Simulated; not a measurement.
A set of related cells and their work function (top / bottom face where they differ).

Cell A: a slab of Nb (bcc, Im-3m) cut along (110), 37 atoms, oblique cell of 9.93 × 8.60 Å (69.8 Å²), symmetry Cm, 8.0 Å thick under 16 Å of vacuum, in-plane vectors held at the crystal's; planes from bottom to top: Nb9 × 4 | O; added, foreign or displaced atoms, above the top plane: O bound to 3 Nb at 2.04–2.14 Å; spin state with PBE: run without spin, k-point mesh 5×5×1.
```xyz
37
Lattice="9.9344 0.0000 0.0000 4.9672 7.0247 0.0000 0.0000 0.0000 24.2289" Properties=species:S:1:pos:R:3 pbc="T T T"
Nb     9.9372     2.3268     8.0930
Nb     3.3072     2.3288     8.0937
Nb     6.6228     2.3389     8.1137
Nb    11.5906     4.6756     8.0932
Nb     4.9662     4.6756     8.1011
Nb     8.2777     4.6764     8.1028
Nb     8.2828    -0.0081     8.1015
Nb     1.6551    -0.0302     8.0968
Nb     4.9641    -0.0067     8.1020
Nb    -0.0069    -0.0095    10.3335
Nb     3.3184    -0.0089    10.3328
Nb     6.6223    -0.0113    10.3240
Nb     1.6554     2.3293    10.3150
Nb     4.9681     2.3316    10.3332
Nb     8.2772     2.3315    10.3330
Nb     3.3173     4.6712    10.3199
Nb     6.6228     4.6741    10.3471
Nb     9.9285     4.6703    10.3188
Nb     9.9443     2.3271    12.6688
Nb     3.3017     2.3275    12.6685
Nb     6.6228     2.3435    12.7036
Nb    11.5903     4.6642    12.6612
Nb     4.9723     4.6904    12.7154
Nb     8.2753     4.6914    12.7175
Nb     8.2753    -0.0023    12.7067
Nb     1.6558    -0.0074    12.6882
Nb     4.9707    -0.0015    12.7071
Nb    -0.0047     0.0556    14.9640
Nb     3.3166     0.0582    14.9631
Nb     6.6217    -0.1343    14.8913
Nb     1.6579     2.3162    14.8970
Nb     5.0326     2.3740    14.9965
Nb     8.2105     2.3708    14.9929
Nb     3.3150     4.6540    14.8827
Nb     6.6237     4.8691    15.0189
Nb     9.9330     4.6487    14.8818
O      6.6240     3.0226    16.0928
```

Cell B: a slab of Nb (bcc, Im-3m) cut along (110), 37 atoms, oblique cell of 9.93 × 8.60 Å (69.8 Å²), symmetry P1, 7.2 Å thick under 16 Å of vacuum, in-plane vectors held at the crystal's; planes from bottom to top: Nb9 × 3 | O | Nb9; added, foreign or displaced atoms, between the two top Nb planes: O in an octahedral interstitial site, bound to Nb of both planes; spin state with PBE: run without spin, k-point mesh 5×5×1.
```
Nb36O
1.0
    9.93441     0.00000     0.00000
    4.96720     7.02469     0.00000
    0.00000     0.00000    23.02469
Nb O
36 1
Direct
  0.83334   0.33636   0.35054
  0.16637   0.33868   0.35179
  0.50159   0.33614   0.35055
  0.83337   0.67221   0.35065
  0.16566   0.67227   0.35064
  0.50081   0.66963   0.35020
  0.83322   0.00480   0.35165
  0.16384   0.00665   0.35004
  0.50072   0.00670   0.35002
  0.99926   0.00637   0.44869
  0.33229   0.00658   0.44571
  0.66546   0.00651   0.44870
  0.99997   0.33736   0.44821
  0.33370   0.33747   0.44818
  0.66731   0.33689   0.44799
  0.00029   0.67063   0.44841
  0.33151   0.67065   0.44592
  0.66903   0.67075   0.44590
  0.83165   0.33241   0.55403
  0.16873   0.33345   0.55041
  0.50734   0.33182   0.55417
  0.83558   0.66687   0.55063
  0.16872   0.66674   0.55065
  0.48815   0.69456   0.54116
  0.83785   0.99508   0.55148
  0.16420   0.00622   0.54999
  0.50052   0.00624   0.54999
  0.01427   0.98326   0.65121
  0.33343   0.00433   0.64851
  0.67331   0.98296   0.65139
  0.00630   0.32825   0.64899
  0.33666   0.32837   0.64910
  0.70212   0.26497   0.66417
  0.00471   0.66191   0.64920
  0.33930   0.66383   0.64490
  0.66806   0.66373   0.64484
  0.59135   0.48835   0.60659
```

Plane-wave PAW calculations with the program, its PAW set soft_1, cutoff 420 eV, 500 eV for r2SCAN. The structures are at rest with PBE, within the held lattices; other levels are single points on them. Neutral cells; Fermi-Dirac smearing of at most 0.10 eV in the solids, energies taken to zero width. The lattices are those relaxed with PBE, so at other levels the solids can be strained, which adds to the spread. Larger cells are relaxed from a start prepared with the learned potential CHGNet, on a coarser mesh till forces fall under 0.03 eV/Å, which some starts already meet. Cells are local rest points, mostly with their start's symmetry. The d electrons get no Hubbard U. Values are for these cell sizes. Spin-orbit coupling is left out. A dispersion term ran beside these levels; it doesn't touch the electrons. Vacuum level less Fermi level; the slabs are metallic.

Q: Predict the work function (top / bottom face where they differ) (eV) of each cell with PBE.

A: 
```
cell          PBE
----  -----------
A     4.42 / 4.48
B            4.46
```

With PBE the top face's value differs by no more than 0.04 eV between the cells.

Q: Does the picture change with the functional?

A: 
```
cell       r2SCAN
----  -----------
A     4.46 / 4.55
B            4.54
```

With r2SCAN the top face's value of B exceeds that of A by 0.08 eV.
